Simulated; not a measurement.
# Habitual settings against a tight run: Ti2Cu (I4/mmm, 3 atoms in the cell)

Self-consistent single point.

```xyz
3
Lattice="-1.4924 1.4924 5.4261 1.4924 -1.4924 5.4261 1.4924 1.4924 -5.4261" Properties=species:S:1:pos:R:3 pbc="T T T"
Ti     0.0000     0.0000     7.1772
Ti     0.0000     0.0000     3.6750
Cu     0.0000     0.0000     0.0000
```

Method: LDA (PW92), default PAW files made with PBE (plane waves).

Base settings: basis.ecutwfc = 30.9 Ry; kpoints.mp_grid.grid = 18 18 18; hamiltonian.xc = lda; hamiltonian.pseudopotentials = {kind: paw} (the program's default PAW files); scf.occupations.method = cold; scf.occupations.width = 0.0073 Ry.

Tight run (finer mesh or higher cutoff; not a proven limit): basis.ecutwfc: 30.9 Ry → 43.4 Ry; kpoints.mp_grid.grid: 18 18 18 → 25 25 25; scf.convergence.dr2_threshold: default (1e-07 eV) → 1e-09 eV. It gave Fermi level (on the code's own zero) 13.30 eV; pressure -13.76 GPa; largest force (vector length) 0.099 eV/Å.

Quick runs, as changes from the base:
- A: the base itself
- B: basis.ecutwfc: 30.9 Ry → 21.7 Ry; kpoints.mp_grid.grid: 18 18 18 → 4 4 4
- C: basis.ecutwfc: 30.9 Ry → 18.4 Ry; kpoints.mp_grid.grid: 18 18 18 → 3 3 3; scf.occupations.method: cold → gaussian; scf.occupations.width: 0.0073 Ry → 0.0147 Ry
- D: basis.ecutwfc: 30.9 Ry → 24.6 Ry; kpoints.mp_grid.grid: 18 18 18 → 2 2 2; hamiltonian.xc: lda → pbesol; scf.convergence.dr2_threshold: default (1e-07 eV) → 0.0001 eV [PBEsol]
- E: basis.ecutwfc: 30.9 Ry → 15.4 Ry; kpoints.mp_grid.grid: 18 18 18 → 8 8 8; scf.convergence.dr2_threshold: default (1e-07 eV) → 0.0001 eV
- F: basis.ecutwfc: 30.9 Ry → 15.4 Ry; kpoints.mp_grid.grid: 18 18 18 → 4 4 4; scf.occupations.width: 0.0073 Ry → 0.02 Ry

Energies are extrapolated to zero smearing width, which holds to low order in the width alone.

Dashes: energy of D, another energy zero.

† marks runs with another functional, U, potentials or spin treatment: their distance from the tight run is not a convergence error alone.

The count of work is k-points × plane waves × bands × iterations; it is no time. 

Pressures in the table are the program's without its Pulay estimate, at a fixed set of plane waves; the tight run's value above holds the estimate.

The starting cell comes from a database of computed structures (which also holds hypothetical and non-ambient phases and stackings), without a prior relaxation at this level. Its lattice was rescaled by a random factor within 2.5 % of one. Spin polarisation is off. In the base run, with a pressure of about -14 GPa the cell is away from its equilibrium volume at this level.

```csv
run,energy less tight (meV/atom),pressure less tight (GPa),largest miss in a force vector (eV/Å),count of work / tight
A,0.9,-0.03,0.001,0.21
B,238.7,-22.02,0.123,0.0029
C,1526.8,-92.94,0.487,0.0012
D†,–,-0.67,0.669,0.0011
E,6548.2,-298.67,0.386,0.0078
F,6586.8,-300.86,0.358,0.0020
```

Among the runs at the tight run's level, the energy misses run from 0.9 to 6586.8 meV/atom.

Keys are those of the program.
